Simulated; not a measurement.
## Worked example: self-consistent single point of Si2W (I4/mmm, 3 atoms in the cell) in the unnamed code

Computed with PBE, PAW files (plane waves; the unnamed code).

This input was run:

Unnamed-code input:
```yaml
crystal:
  lattice:
    - [-1.59948900, 1.59948900, 3.88191500]
    - [1.59948900, -1.59948900, 3.88191500]
    - [1.59948900, 1.59948900, -3.88191500]
  atoms:
    - { symbol: Si, position_ang: [0.00000000, -0.00000000, 2.60080541] }
    - { symbol: Si, position_ang: [0.00000000, -0.00000000, 5.16302459] }
    - { symbol: W, position_ang: [0.00000000, 0.00000000, 0.00000000] }
kpoints:
  mp_grid:
    grid: [17, 17, 17]
hamiltonian:
  xc: pbe
  pseudopotentials:
    paw: { folder: ./paw }
    kind: paw
scf:
  occupations:
    method: gaussian
    width: 0.05
output:
  forces: true
  eigenvalues: true
  stress: true
```

Log, with long lists cut:

```
WARN basis.ecutwfc = 420 eV, the default
WARN dft: RAYON_NUM_THREADS=1 ignored (pool sized by the plan → 1); use --threads N
Pseudopotentials: kind: paw
Pseudopotential: Si, paw, valence charge 4
Pseudopotential: W, paw, valence charge 14
Crystal: 3 atoms, lattice volume = 39.725 Å³
Basis set: ecut = 420 eV, 769 PW (Γ), exchange–correlation on 64×64×64 points (8 copies of the dense FFT grid, shifted against one another)
Bands: 15, of which v1, the nominal top of the filled ones, is band 11 counted from 1 (10 counted from 0)
Symmetry: 16 space group operations
Space group: I4/mmm (ITA 139), of the structure as read, at distance tolerance 3.4e-5 Å
k-points: 405 of 4913
Initial density: superposition of atomic densities (chi_scale 0.1, normalization cell, long waves kept (reshape's long-wave potential 0.00 eV rms))
Initial wavefunctions: pseudopotential atomic-orbital guess
Eigensolver: davidson
Functional: x = pbe(κ = 0.804, μ = 0.2195149727645171), c = pbe(β = 0.06672455060314922)
SCF iter   1: F=—  HF=-11658.833571 eV  |F-HF|=—  |Δ(HF+E_count)|=         —  Δρ=5.03e-2  dr2=1.02e0  ethr=3.10e-3  ⟨swp⟩=6.0  Hψ=37946  notcnv=0
all-band conjugate gradients solve this SCF's bands
preconditioner: auto → Kerker (q_TF=auto, 2.472 Å⁻¹)
SCF iter   2: F=—  HF=-11658.593629 eV  |F-HF|=—  |Δ(HF+E_count)|=   2.40e-1  Δρ=2.68e-2  dr2=2.19e-1  ethr=3.10e-3  ⟨swp⟩=2.2  Hψ=11459  notcnv=0  defer=6
preconditioner: auto → none
SCF iter   3: F=—  HF=-11658.525306 eV  |F-HF|=—  |Δ(HF+E_count)|=   6.83e-2  Δρ=3.72e-3  dr2=5.44e-3  ethr=9.94e-4  ⟨swp⟩=3.0  Hψ=11642  notcnv=0  defer=13
SCF iter   4: F=—  HF=-11658.524636 eV  |F-HF|=—  |Δ(HF+E_count)|=   6.70e-4  Δρ=6.53e-4  dr2=2.37e-4  ethr=2.47e-5  ⟨swp⟩=2.1  Hψ=8448  notcnv=0  defer=13
SCF iter   5: F=—  HF=-11658.524607 eV  |F-HF|=—  |Δ(HF+E_count)|=   2.94e-5  Δρ=1.96e-4  dr2=2.98e-5  ethr=1.08e-6  ⟨swp⟩=2.0  Hψ=8800  notcnv=0  defer=13
SCF iter   6: F=—  HF=-11658.524612 eV  |F-HF|=—  |Δ(HF+E_count)|=   5.36e-6  Δρ=4.33e-5  dr2=1.03e-6  ethr=1.36e-7  ⟨swp⟩=2.1  Hψ=8379  notcnv=0  defer=13
SCF iter   7: F=-11658.524612 eV  HF=-11658.524612 eV  |F-HF|=4.94e-9  |Δ(HF+E_count)|=   7.73e-8  Δρ=5.37e-6  dr2=1.26e-8  ethr=4.55e-10  ⟨swp⟩=5.7  Hψ=27278  notcnv=0
SCF 1 converged in 7 iterations: F = -11658.524612 eV  dr2 = 1.26e-8
SCF converged after 7 iterations
Free energy (F): -11658.524612 eV
Harris-Foulkes:  -11658.524612 eV  (|F-HF|=4.94e-9)
Internal energy: -11658.524326 eV  (E = F + TS)
E sigma→0 (E₀):  -11658.524469 eV
Entropy (-TS):   -0.000287 eV (-0.096 meV/atom)
Fermi energy:    17.009275 eV
--- Per-component energies (eV) ---
  E_band       = -75.341138
  E_kinetic    = 514.732118
  E_local      = -871.432297  (includes V_loc(G=0)·N_el)
  E_nonlocal   = 18.472815
  E_hartree    = 381.097936
  E_xc         = -385.718480
  E_vxc        = -333.853727  (∫ρ·V_xc dr)
  E_paw        = -9600.983874  (= ΣΔE_a)
  E_vpaw       = -165.456221  (= ΣTr[D̂ρ^β])
  E_aug_tail   = 0.000209  (compensation charges beyond the density's cutoff)
  E_ewald      = -1714.692754
  E_smearing   = -0.000287  (= −TS)
  E_closure    = 0.000000  (closes the sum)
  Σ components = -11658.524612   (vs F -11658.524612, Δ=0.00e0)
--- Forces (eV/Å), atoms counted from 1 ---
  atom   1  Si     0.00000000     0.00000000    -0.16986180
  atom   2  Si    -0.00000000     0.00000000     0.16986180
  atom   3  W     -0.00000000     0.00000000    -0.00000000
  max |Σ_I F_I| component: 5.55e-17 eV/Å
--- Stress (GPa, compression-positive) ---
        6.874005       0.000000       0.000000
        0.000000       6.874005       0.000000
        0.000000      -0.000000       9.709707
  P = ⅓ Tr σ = 7.8192 GPa (78.192 kbar)
  The stress holds the Pulay correction. Without it, at fixed plane waves, as pw.x and ABINIT print it: P = 7.7762 GPa
--- Band table (eV; the first three rows and the last of 405) ---
  k-point 0: bands = ["-56.7612", "-21.0470", "-21.0247", "-21.0247", "2.7772", "10.0296", "13.3395", "13.5882", "14.0943", "14.0943", "17.5974", "19.8552", "19.8862", "20.0776", "20.0776"]
  k-point 1: bands = ["-56.7607", "-21.0455", "-21.0324", "-21.0314", "2.8915", "10.1334", "12.9027", "13.6142", "13.7975", "14.5523", "17.0111", "19.6889", "20.1667", "20.2037", "20.2448"]
  k-point 2: bands = ["-56.7591", "-21.0541", "-21.0507", "-21.0413", "3.2283", "10.4245", "12.3250", "13.1063", "13.6975", "15.1107", "15.7898", "19.4868", "20.3983", "20.4543", "20.9521"]
  k-point 404: bands = ["-56.7608", "-21.0654", "-21.0341", "-21.0255", "5.1641", "5.8983", "12.9737", "14.2160", "16.0159", "16.2557", "16.3914", "16.5134", "17.8906", "21.7707", "22.2682"]
```

The run converged in 7 iterations.

The starting cell comes from a database of computed structures (which also holds hypothetical and non-ambient phases and stackings), without a prior relaxation at this level. Its lattice was rescaled by a random factor within 2.5 % of one. Spin-orbit coupling is off. Spin polarisation is off. With a pressure of about 8 GPa the cell is away from its equilibrium volume at this level. The unnamed code's pressure includes its estimate of the finite-basis (Pulay) stress.
